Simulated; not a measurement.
Start from SrHfO$_{3}$ in the cubic perovskite structure (space group Pm-3m, No. 221; a = 4.1063 Å).

It is then changed as follows: a hydrostatic pressure of 1.5 GPa.

Levels (PAW, earlier PAW set): PBEsol (420 eV, scalar-relativistic without spin-orbit coupling); PBEsol+SOC (600 eV, spin-orbit coupling included).

The geometry is relaxed with PBEsol.

```
Quantity                       Result
--------------------  ---------------
PBEsol gap character  indirect, R → Γ
PBEsol band gap               3.74 eV
```

**Question.** What electron and hole masses does PBEsol+SOC give, and how does going to it change the gap character and band gap?

**Answer.** The electron mass (degenerate bands, along [100]) comes out as 0.33, 0.75 mₑ (at Γ); the gap character stays indirect, R → Γ; the hole mass (degenerate bands, along [100]) comes out as 0.88, 2.3 mₑ (at R); the band gap falls by 0.08 eV, from 3.74 eV to 3.66 eV.

Single points use the geometry relaxed with PBEsol. Their cutoffs differ, which shifts pressures a little. Differences between runs with and without spin-orbit coupling are approximate. With Hf present, leaving out spin-orbit coupling can change the band edges. Load acts through the strain it causes; cell and atoms are relaxed under it. Effective masses come from finite differences of ±0.01 Å⁻¹. Whether these cells are dynamically stable was not tested. Many cubic perovskites are stable only at high temperature; tilts and polar distortions were not tested.
